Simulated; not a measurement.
## Unnamed-code run on MgMnSb4O12 (P1, 18 atoms in the cell): self-consistent single point

Method: PBEsol+U, default PAW files made with PBE (plane waves; the unnamed code).

This input was run:

Unnamed-code input:
```yaml
# MgMn(SbO3)4
crystal:
  lattice:
    - [5.298460, 0.000000, 0.000000]
    - [0.005090, 5.544218, 0.000000]
    - [0.002236, 0.355398, 7.619045]
  atoms:
    - { symbol: Mg, position: [0.000260, 0.576070, 0.776260] }
    - { symbol: Mn, position: [0.995900, 0.551960, 0.264240], spin: 4.0 }
    - { symbol: Sb, position: [0.996190, 0.000470, 0.988310] }
    - { symbol: Sb, position: [0.503620, 0.472090, 0.495400] }
    - { symbol: Sb, position: [0.007110, 0.990340, 0.489430] }
    - { symbol: Sb, position: [0.496970, 0.478170, 0.990750] }
    - { symbol: O, position: [0.720660, 0.759650, 0.421810] }
    - { symbol: O, position: [0.890890, 0.945880, 0.738420] }
    - { symbol: O, position: [0.694700, 0.182850, 0.054860] }
    - { symbol: O, position: [0.814870, 0.288600, 0.428010] }
    - { symbol: O, position: [0.180720, 0.302390, 0.921470] }
    - { symbol: O, position: [0.635270, 0.471000, 0.741970] }
    - { symbol: O, position: [0.379040, 0.474640, 0.241150] }
    - { symbol: O, position: [0.814420, 0.669000, 0.029000] }
    - { symbol: O, position: [0.185870, 0.659640, 0.543040] }
    - { symbol: O, position: [0.278400, 0.764400, 0.919670] }
    - { symbol: O, position: [0.113040, 0.953190, 0.236630] }
    - { symbol: O, position: [0.309920, 0.173490, 0.552700] }
basis:
  ecutwfc: 420.0 eV
kpoints:
  mp_grid: { grid: [3, 3, 3], shift: [0.5, 0.5, 0.5] }
hamiltonian:
  xc: pbesol
  pseudopotentials: { kind: paw }
  hubbard: { sites: [{ species: Mn, l: d, u_eff: 3.9 }] }
magnetization:
  spin_polarized: true
scf:
  occupations: { method: gaussian, width: 0.05 eV }
output:
  forces: true
  eigenvalues: true
  stress: true
```

Output, abridged:

```
WARN dft: RAYON_NUM_THREADS=1 ignored (pool sized by the plan → 1); use --threads N
Mg: projections on atomic orbitals take those of the free atom [He] 2s2 2p6 3s2, of charge +0.00 (hamiltonian.pseudopotentials.projection_atoms) …
Mn: projections on atomic orbitals take those of the free atom [Ne] 3s2 3p6 3d5 4s2, of charge +0.00 (hamiltonian.pseudopotentials.projection_atoms) …
Sb: projections on atomic orbitals take those of the free atom [Kr] 4d10 5s2 5p3, of charge +0.00 (hamiltonian.pseudopotentials.projection_atoms) …
O: projections on atomic orbitals take those of the free atom [He] 2s2 2p4, of charge +0.00 (hamiltonian.pseudopotentials.projection_atoms) …
Pseudopotentials: kind: paw
Pseudopotential: Mg, paw, valence charge 10
Pseudopotential: Mn, paw, valence charge 15
Pseudopotential: Sb, paw, valence charge 15
Pseudopotential: O, paw, valence charge 6
Crystal: 18 atoms, lattice volume = 223.816 Å³
Basis set: ecut = 420 eV, 4373 PW (Γ), exchange–correlation on 72×80×108 points (8 copies of the dense FFT grid, shifted against one another)
Bands: 99, of which v1, the nominal top of the filled ones, is band 79 counted from 1 (78 counted from 0)
Symmetry: 1 space group operations
Space group: P1 (ITA 1), of the structure as read, at distance tolerance 6.1e-5 Å
Magnetic group: BNS 1.1 (UNI 1), of the structure as read, at distance tolerance 6.1e-5 Å
k-points: 14 of 27 (time reversal used)
PAW frozen core: Mg, regenerated for the run's functional, and the local potential with it
PAW frozen core: Mn, regenerated for the run's functional, and the local potential with it
PAW frozen core: Sb, regenerated for the run's functional, and the local potential with it
PAW frozen core: O, regenerated for the run's functional, and the local potential with it
Initial density: superposition of atomic densities (chi_scale 0.1, normalization cell, long waves kept (reshape's long-wave potential 0.28 eV rms))
Starting moments: Σ|m| = 4 μB on 1 of 18 sites
Initial wavefunctions: pseudopotential atomic-orbital guess
Eigensolver: davidson
Functional: x = pbesol(κ = 0.804, μ = 0.12345679012345678), c = pbesol(β = 0.046)
SCF iter   1: F=—  HF=-38151.137393 eV  |F-HF|=—  |Δ(HF+E_count)|=         —  Δρ=2.11e-1 (↑7.69e-2 ↓2.11e-1)  dr2=2.51e2  dr2_m=1.11e1  M=1.748 μB ∫|m|=1.827 μB  β_m=0.30  ethr=3.10e-3  ⟨swp⟩=5.7  Hψ=10620  notcnv=0  defer=57
all-band conjugate gradients solve this SCF's bands
preconditioner: auto → Kerker (q_TF=auto, 2.572 Å⁻¹)
spin=Collinear: Kerker preconditioning applied to the charge; magnetization (m = ρ↑ − ρ↓) channel mixes plain (no charge-response kernel on spin).
SCF iter   2: F=—  HF=-38141.525037 eV  |F-HF|=—  |Δ(HF+E_count)|=    9.61e0  Δρ=7.13e-2 (↑4.58e-2 ↓7.13e-2)  dr2=1.66e1  dr2_m=1.80e0  M=4.789 μB ∫|m|=4.799 μB  β_m=1.00  ethr=3.10e-3  ⟨swp⟩=4.0  Hψ=7957  notcnv=0  defer=385
SCF iter   3: F=—  HF=-38138.972626 eV  |F-HF|=—  |Δ(HF+E_count)|=    2.55e0  Δρ=3.44e-2 (↑2.78e-2 ↓3.44e-2)  dr2=6.00e0  dr2_m=2.04e-1  M=5.000 μB ∫|m|=5.012 μB  β_m=1.00  ethr=3.10e-3  ⟨swp⟩=2.7  Hψ=5637  notcnv=0  defer=385
   [... lines left out ...]
SCF iter  12: F=—  HF=-38138.729292 eV  |F-HF|=—  |Δ(HF+E_count)|=   2.70e-5  Δρ=6.38e-5 (↑6.38e-5 ↓6.28e-5)  dr2=3.19e-5  dr2_m=4.38e-7  M=5.000 μB ∫|m|=5.019 μB  β_m=0.65  ethr=5.25e-8  ⟨swp⟩=2.0  Hψ=4041  notcnv=0  defer=390
SCF iter  13: F=—  HF=-38138.729295 eV  |F-HF|=—  |Δ(HF+E_count)|=   2.84e-6  Δρ=2.22e-5 (↑2.22e-5 ↓1.96e-5)  dr2=3.65e-6  dr2_m=1.12e-7  M=5.000 μB ∫|m|=5.019 μB  β_m=0.81  ethr=2.03e-8  ⟨swp⟩=2.0  Hψ=3779  notcnv=0  defer=390
SCF iter  14: F=—  HF=-38138.729298 eV  |F-HF|=—  |Δ(HF+E_count)|=   3.09e-6  Δρ=1.56e-5 (↑1.56e-5 ↓1.56e-5)  dr2=1.92e-6  dr2_m=3.38e-9  M=5.000 μB ∫|m|=5.019 μB  β_m=0.64  ethr=2.32e-9  ⟨swp⟩=2.0  Hψ=4292  notcnv=0  defer=390
SCF iter  15: F=-38138.729298 eV  HF=-38138.729298 eV  |F-HF|=5.54e-8  |Δ(HF+E_count)|=   2.07e-8  Δρ=2.62e-6 (↑2.62e-6 ↓2.44e-6)  dr2=6.35e-8  dr2_m=1.58e-10  M=5.000 μB ∫|m|=5.019 μB  ethr=6.37e-11  ⟨swp⟩=12.9  Hψ=15855  notcnv=0
SCF 1 converged in 15 iterations: F = -38138.729298 eV  dr2 = 6.35e-8
SCF converged after 15 iterations
Magnetization: 5.0000 μB (81.0000 up, 76.0000 down)
Absolute magnetization: 5.0202 μB (∫|ρ↑−ρ↓|, with the PAW one-centre terms)
Spin contamination: 0.0087 ħ² per cell (⟨S²⟩ above its minimum at these occupations)
Per-site moments (μB) at R_I (Å): [(0.00039630025913085565, 0.8417649036023878), (4.110259815802293, 0.8594585146796787), (0.001594846477117648, 0.8121403428561633), (0.002611187481003807, 0.8167551080717369), (0.002659420136456296, [...]
Free energy (F): -38138.729298 eV
Harris-Foulkes:  -38138.729298 eV  (|F-HF|=5.54e-8)
Internal energy: -38138.729298 eV  (E = F + TS)
E sigma→0 (E₀):  -38138.729298 eV
Fermi energy:    8.723112 eV
--- Per-component energies (eV) ---
  E_band       = -1406.689531
  E_kinetic    = 3307.125296
  E_local      = -14970.254457  (includes V_loc(G=0)·N_el)
  E_nonlocal   = 2422.000111
  E_hartree    = 6162.011482
  E_xc         = -1557.781460
  E_vxc        = -1681.692041  (∫ρ·V_xc dr)
  E_hubbard    = 0.551449  (on-site DFT+U / exact-exchange correction)
  E_vhub       = -9.090312  (the Hubbard potential's part of the band-sum identity)
  E_paw        = -21421.155329  (= ΣΔE_a)
  E_vpaw       = -2798.831363  (= ΣTr[D̂ρ^β])
  E_aug_tail   = 0.029252  (compensation charges beyond the density's cutoff)
  E_ewald      = -12083.235036
  E_core_change = 1.979396  (= ΣΔE_core)
  E_smearing   = -0.000000  (= −TS)
  E_closure    = -0.000000  (closes the sum)
  Σ components = -38138.729298   (vs F -38138.729298, Δ=0.00e0)
--- Forces (eV/Å), atoms counted from 1 ---
  atom   1  Mg    -0.00975425     0.03117094     0.02430213
  atom   2  Mn    -0.01155774    -0.01042937    -0.02121319
  atom   3  Sb    -0.01146236     0.06645163     0.02705776
  atom   4  Sb    -0.00369873    -0.01960562     0.02045172
  atom   5  Sb     0.01465582     0.07057167     0.01291354
  atom   6  Sb     0.00444606    -0.01261065    -0.00529933
  atom   7  O      0.09174336    -0.10096150     0.04819843
  atom   8  O      0.13267312    -0.01571821    -0.02381142
   [... lines left out ...]
       -4.739011       0.016633       0.035916
        0.016633      -4.584473       0.085308
        0.035915       0.085307      -4.737412
  P = ⅓ Tr σ = -4.6870 GPa (-46.870 kbar)
  The stress holds the Pulay correction. Without it, at fixed plane waves, as pw.x and ABINIT print it: P = -5.4121 GPa
--- Band table (eV; the first three rows and the last of 28) ---
  k-point 0 ↑: bands = ["-71.6175", "-64.9316", "-40.5575", "-40.4823", "-40.4739", "-31.9139", "-31.8782", "-31.8652", "-21.1423", "-21.1187", "-21.0984", "-21.0844", "-21.0356", "-21.0206", "-20.9992", "-20.9774", "-20.9423", "-20.9254", [...]
  k-point 1 ↑: bands = ["-71.6175", "-64.9316", "-40.5575", "-40.4823", "-40.4739", "-31.9139", "-31.8782", "-31.8652", "-21.1402", "-21.0983", "-21.0959", "-21.0860", "-21.0343", "-21.0235", "-21.0186", "-20.9792", "-20.9418", "-20.9253", [...]
  k-point 2 ↑: bands = ["-71.6175", "-64.9316", "-40.5575", "-40.4823", "-40.4739", "-31.9139", "-31.8782", "-31.8652", "-21.1423", "-21.1187", "-21.0985", "-21.0843", "-21.0354", "-21.0209", "-20.9992", "-20.9773", "-20.9423", "-20.9254", [...]
  k-point 13 ↓: bands = ["-66.6609", "-64.9312", "-35.6919", "-35.6103", "-35.6057", "-31.9133", "-31.8778", "-31.8648", "-21.1419", "-21.0996", "-21.0854", "-21.0684", "-21.0443", "-21.0294", "-21.0132", "-20.9756", "-20.9413", "-20.9204", [...]
Occupation matrices written to occupation_matrices
```

The run converged in 15 iterations.

The starting cell comes from a database of computed structures (which also holds hypothetical and non-ambient phases and stackings), without a prior relaxation at this level. Spin-orbit coupling is off. With one magnetic atom in the cell only a parallel order is possible. With U or open f shells several self-consistent states can exist. With a pressure of about -5 GPa the cell is away from its equilibrium volume at this level. The unnamed code's pressure includes its estimate of the finite-basis (Pulay) stress. Without the estimate this run gives -5.41 GPa. The shifted mesh does not hold Γ, so a gap read on it misses any band edge there.

These are the values that this program gave, and no reference: magnets with a U can end in a higher state.

Cost on one core of a shared machine: roughly 3 min.
